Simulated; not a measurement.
Start from Al2Au (space group Fm-3m, No. 225; a = 6.0611 Å; relaxed with 0.1 eV smearing). Axes: x, y, z lie along the cube axes.

Level of theory: DFT with PBE, PAW potentials and a 420 eV plane-wave cutoff, scalar-relativistic without spin-orbit coupling.

It is then changed as follows: the cell is compressed by 2.00 % along z with no lateral relaxation; the atoms relax in the strained cell.

Q: Predict the stress tensor and what it implies for the stiffness.

A: Stress of the strained cell less that of the base (GPa, compression positive):
```
    1.8     0.0     0.0
    0.0     1.8     0.0
    0.0     0.0     3.0
```

Then −Δσ_ii/ε with ε = -0.0200 gives secant stiffness values (nonlinear terms included at this strain): C33 ≈ 149 GPa, C13 ≈ 92 GPa and C23 ≈ 92 GPa.

No phonon test of stability was made.
